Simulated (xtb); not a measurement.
xtb 6.7.1, GFN2-xTB: W(O)(OMe)2(NMe2)2 (C[O][W](=[O])([O]C)([N](C)C)[N](C)C), 30 atoms. The geometry is a generated start, not checked to be a minimum at this level.

| Item | Result |
|---|---|
| method | GFN2-xTB |
| --acc | 1 (default) |
| --etemp (K) | 300 (default) |
| detailed input (--input) | none: ANC optimiser, Lindh (1995) Hessian, microcycle=20, maxdispl=1.0, hlow=0.01 (default) |
| basis functions | 72 |
| valence electrons | 76 |

```xyz
30

W      0.5662    -0.1905     0.2996
O      1.4228    -0.0071     1.7356
O     -0.4117    -0.6142    -1.2546
C     -1.6670    -0.7589    -1.8227
H     -2.1450     0.2222    -1.9804
H     -1.6014    -1.2661    -2.8003
H     -2.3235    -1.3530    -1.1666
O      1.8166    -1.5115    -0.3535
C      1.9035    -2.1420    -1.5951
H      1.9545    -1.4049    -2.4156
H      2.8137    -2.7602    -1.6301
H      1.0343    -2.8002    -1.7669
N     -1.1612    -0.6341     1.2721
C     -1.4508     0.1712     2.4527
C     -0.8901    -2.0173     1.6637
H     -2.3170    -0.2309     2.9995
H     -0.5813     0.1920     3.1399
H     -1.6853     1.1939     2.1331
H     -0.0699    -2.0677     2.4149
H     -1.7858    -2.4814     2.1090
H     -0.6083    -2.6091     0.7720
N      0.5753     1.7213    -0.2154
C      1.0625     2.7750     0.6745
C      0.5074     2.2490    -1.5759
H      2.0342     3.1631     0.3312
H      0.3564     3.6185     0.7039
H      1.1776     2.3628     1.6812
H     -0.1837     3.1044    -1.6306
H      1.4970     2.6021    -1.9110
H      0.1599     1.4737    -2.2642
```

Charge 0 and multiplicity 1 are set for this test and not shown to be the ground state.

The structure is relaxed from this start with --opt LEVEL for the levels crude, sloppy, loose, lax, normal, tight, vtight, extreme, once each. Up to the end of the extreme run atoms move by at most 0.93 Å along an axis.

Question: Choose the cheapest level whose final energy lies within 1 meV of that of extreme.

Answer: vtight: 94 cycles against 94, ending 0.000 meV above.

```json
[
 {"level": "crude", "cycles": "1", "energy above the extreme run (meV)": "27", "gradient norm (eV/Å)": "0.11"},
 {"level": "sloppy", "cycles": "1", "energy above the extreme run (meV)": "27", "gradient norm (eV/Å)": "0.11"},
 {"level": "loose", "cycles": "1", "energy above the extreme run (meV)": "27", "gradient norm (eV/Å)": "0.11"},
 {"level": "lax", "cycles": "1", "energy above the extreme run (meV)": "27", "gradient norm (eV/Å)": "0.11"},
 {"level": "normal", "cycles": "29", "energy above the extreme run (meV)": "10", "gradient norm (eV/Å)": "0.034"},
 {"level": "tight", "cycles": "48", "energy above the extreme run (meV)": "8.9", "gradient norm (eV/Å)": "0.033"},
 {"level": "vtight", "cycles": "94", "energy above the extreme run (meV)": "under 0.01", "gradient norm (eV/Å)": "0.0018"},
 {"level": "extreme", "cycles": "94", "energy above the extreme run (meV)": "—", "gradient norm (eV/Å)": "0.0018"}
]
```
